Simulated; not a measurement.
Base system: MgSe in the rock salt structure (space group Fm-3m, No. 225).

```
MgSe
1.0
    0.00000     2.75402     2.75402
    2.75402     0.00000     2.75402
    2.75402     2.75402     0.00000
Mg Se
1 1
Cartesian
  0.00000   0.00000   0.00000
  2.75402   2.75402   2.75402
```

Cartesian axes are those of the cell as printed.

All numbers come from an electronic-structure code, PBE, PAW, cutoff 420 eV, no spin-orbit coupling.

For the base:

| Quantity | Value |
|---|---|
| Valence-band top at Γ | 0.00, 0.00, 0.00 eV |

The change: the cell is compressed by 0.50 % along z with no lateral relaxation; the atoms relax in the strained cell.

What does the calculation give for the stress after the change?

The stress (xx, yy, zz, yz, xz, xy; compression positive) is (0.18, 0.18, 0.59, 0.00, 0.00, 0.00) GPa.

What does the calculation give for the energy relative to the base after the change?

The energy hardly moves.

Estimate the effect on the valence-band top at Γ.

The valence-band top at Γ (three highest levels, from the VBM) becomes 0.00, 0.00, -0.03 eV (base: 0.00, 0.00, 0.00 eV).

The levels and masses belong to the bands next to the band gap. Whether these cells are dynamically stable was not tested.
